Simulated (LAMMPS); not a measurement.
Simulation of a melt of Cu (fcc) with 75 % of Cu sites Ni, 2048 atoms, cooled from 2290 K to 300 K at 1e+13 K/s, at zero pressure.

Computed with classical MD, pair style eam, the elements' _smf7.eam files (smf7) (LAMMPS).

Task: Give the coordination number of Cu by Cu, the density as this potential yields it.

Result: coordination number of Cu by Cu: 3.48 (counted to 3.06 Å); density: 8.57 g/cm³ (one sample, which crystallised only near 300 K and was still settling while the density was averaged, so the density lies somewhat below that of the final crystal with defects, and neither value is that of a glass).

Caution: the cell keeps the atom count and shape of the starting crystal, which eases freezing.
